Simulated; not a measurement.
```
CELL_PARAMETERS angstrom
      0.03456     5.44069     5.47421
      5.59588    -0.02183     5.53071
      5.57751     5.47871    -0.00342
ATOMIC_POSITIONS crystal
  Si 0.00446 0.00553 0.99578
  Al 0.00671 0.98772 0.50029
  Al 0.00126 0.49735 0.99323
  Si 0.00350 0.49521 0.50356
  Si 0.49658 0.00357 0.99301
  Al 0.50156 0.00216 0.50489
  Si 0.49910 0.50521 0.00068
  Al 0.49805 0.49536 0.50323
  Si 0.12512 0.12105 0.12674
  Si 0.11678 0.12745 0.63013
  Si 0.11648 0.63346 0.12563
  P  0.12075 0.62001 0.62183
  P  0.62819 0.12596 0.11984
  Si 0.63094 0.12200 0.63206
  P  0.62048 0.63447 0.11948
  P  0.63004 0.62348 0.62962
```

The mixing enthalpy is taken against the end members in the zinc blende type, relaxed in the same cell and mesh.

The numbers are results of PBE (plane waves to 420 eV, PAW), not measurements. Scalar-relativistic, without spin–orbit coupling; PBE gaps are too small against experiment. Its k-point mesh 4×4×4, Fermi–Dirac width 0.01 eV.

Question: Give the composition and order of this alloy cell, and its volume, bond lengths, mixing enthalpy and gap.

Answer: A 16-atom cell of (Al,Si)(P,Si) started in the zinc blende structure, site fractions Al 0.500, Si 0.500, P 0.500, Si 0.500, short-range order -0.17 among the nearest mixed sites (0 is random, a negative value favours unlike neighbours), space group P1 at the end.
```
Property                                                                                          Value
----------------------------------------------------------  -------------------------------------------
volume per atom                                                                                20.96 Å³
Si–Si bonds (within 1.22 times the sum of covalent radii)   2.362 Å on average, from 2.304 to 2.417 (8)
P–Si bonds (within 1.22 times the sum of covalent radii)    2.372 Å on average, from 2.297 to 2.430 (8)
Al–Si bonds (within 1.22 times the sum of covalent radii)   2.408 Å on average, from 2.378 to 2.449 (8)
Al–P bonds (within 1.22 times the sum of covalent radii)    2.414 Å on average, from 2.357 to 2.462 (8)
mixing enthalpy per site of the first mixed sublattice                                          446 meV
departure of the mean lattice parameter from Vegard's line                                       +0.4 %
PBE gap over the mesh and listed points off it                                      closed or nearly so
```
